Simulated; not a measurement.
## Response to strain in Si

Base system: Si (space group P6_3/mmc, No. 194; a cell from a computed database, its experimental status unchecked).

```
CELL_PARAMETERS angstrom
      3.85124     0.00000     0.00000
     -1.92562     3.33527     0.00000
      0.00000     0.00000     6.36512
ATOMIC_POSITIONS crystal
  Si 0.33333 0.66667 0.06295
  Si 0.66667 0.33333 0.93705
  Si 0.66667 0.33333 0.56295
  Si 0.33333 0.66667 0.43705
```

Cartesian axes are those of the cell as printed.

Strains are applied to the cell and any free atomic positions relax; under biaxial strain the out-of-plane vector relaxes too.

Levels (PAW, earlier PAW set): PBE (420 eV, scalar-relativistic without spin-orbit coupling); r2SCAN (500 eV, no spin-orbit coupling).

The base cell above is that of PBE; each level relaxes its own structures.

Notes on the quantities. pressure: mean of the normal stresses, compression positive.

```csv
case,"pressure, PBE","pressure, r2SCAN"
"biaxial strain −1.88 %, plane normal [001], relaxed out of plane",29.1 kbar,[?]
"biaxial strain −0.77 %, plane normal [001], relaxed out of plane",11.5 kbar,12.6 kbar
"biaxial strain +0.59 %, plane normal [001], relaxed out of plane",-8.5 kbar,-9.3 kbar
isotropic strain −1.06 %,30.4 kbar,[?]
isotropic strain +0.92 %,-23.0 kbar,[?]
isotropic strain +2.72 %,-60.0 kbar,[?]
uniaxial strain ε_yy = +4.12 %,-32.5 kbar,[?]
uniaxial strain ε_zz = −2.01 %,19.3 kbar,[?]
uniaxial strain ε_zz = −1.86 %,17.8 kbar,19.4 kbar
"strain tensor (xx, yy, zz, yz, xz, xy) = (−0.77, +0.39, +0.28, +0.14, +1.52, +1.64) %",0.1 GPa,0.1 GPa
"strain tensor (xx, yy, zz, yz, xz, xy) = (−0.91, +0.45, −1.86, −1.34, −1.95, −1.08) %",2.2 GPa,2.4 GPa
"strain tensor (xx, yy, zz, yz, xz, xy) = (+1.90, +1.56, +0.47, +0.31, −2.63, −0.49) %",-31.6 kbar,-34.5 kbar
```

Some entries are withheld; estimate them.


- biaxial strain −1.88 %, plane normal [001], relaxed out of plane, pressure, r2SCAN: 31.9 kbar
- isotropic strain −1.06 %, pressure, r2SCAN: 33.1 kbar
- isotropic strain +0.92 %, pressure, r2SCAN: -25.2 kbar
- isotropic strain +2.72 %, pressure, r2SCAN: -65.7 kbar
- uniaxial strain ε_yy = +4.12 %, pressure, r2SCAN: -35.4 kbar
- uniaxial strain ε_zz = −2.01 %, pressure, r2SCAN: 21.1 kbar

The two levels differ by at most about 0.6 GPa. They put the cases in the same order.

The mesh was chosen for an insulator and is coarse for the gapless case. Whether these cells are dynamically stable was not tested. This is not the structure that Si has at room temperature and ambient pressure.
